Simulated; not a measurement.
## What pressure 45 GPa does to Mg2Sn

Take Mg$_{2}$Sn (space group Fm-3m, No. 225; a = 6.746 Å) as the base.

The change: a hydrostatic pressure of 45 GPa.

Method: PBEsol (plane waves to 420 eV, PAW, no spin-orbit coupling). k-mesh 12×12×12 (Γ-centred); smearing 0.05 eV (Fermi–Dirac).

```csv
quantity,base,changed,shift
volume per atom,25.58 Å³,16.68 Å³,-8.90 Å³
lattice parameter a,6.746 Å,5.850 Å,-0.896 Å
shortest interatomic distance,2.921 Å,2.533 Å,-0.388 Å
enthalpy H = E + PV relative to the base's energy,–,+5.55 eV/atom,–
band gap,zero,zero,–
```

Final structure:

```
CELL_PARAMETERS angstrom
      0.00000     2.92483     2.92483
      2.92483     0.00000     2.92483
      2.92483     2.92483     0.00000
ATOMIC_POSITIONS crystal
  Sn 0.00000 0.00000 0.00000
  Mg 0.25000 0.25000 0.25000
  Mg 0.75000 0.75000 0.75000
```

Cost of the whole job for the changed cell (relaxation, final SCF and bands): very roughly 40 core-seconds.

Load acts through the strain it causes; cell and atoms are relaxed under it. Whether these cells are dynamically stable was not tested. No other phases were tried under pressure.

The program is a quantum-chemistry and plane-wave code.
